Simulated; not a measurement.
**A computed series for CuCl: pressure series**

Start from CuCl in the wurtzite structure (space group P6_3mc, No. 186; a = 3.716 Å, c = 6.184 Å).

Cell and atoms are relaxed at each pressure.

Computed with DFT with PBEsol, PAW potentials and a 420 eV plane-wave cutoff, no spin-orbit coupling.

Candidates:
(a) pressure −2 GPa
(b) pressure 1.5 GPa
(c) pressure 0.7 GPa

Before the change:

- Band gap: 0.60 eV

Task: Order them by band gap, lowest first.

Result: (a) pressure −2 GPa (0.52 eV), (c) pressure 0.7 GPa (0.62 eV), (b) pressure 1.5 GPa (0.65 eV)

Load acts through the strain it causes; cell and atoms are relaxed under it. No phonon test of stability was made. No Hubbard U is applied. All final runs are without spin polarisation. This is not the structure that CuCl has at room temperature and ambient pressure.
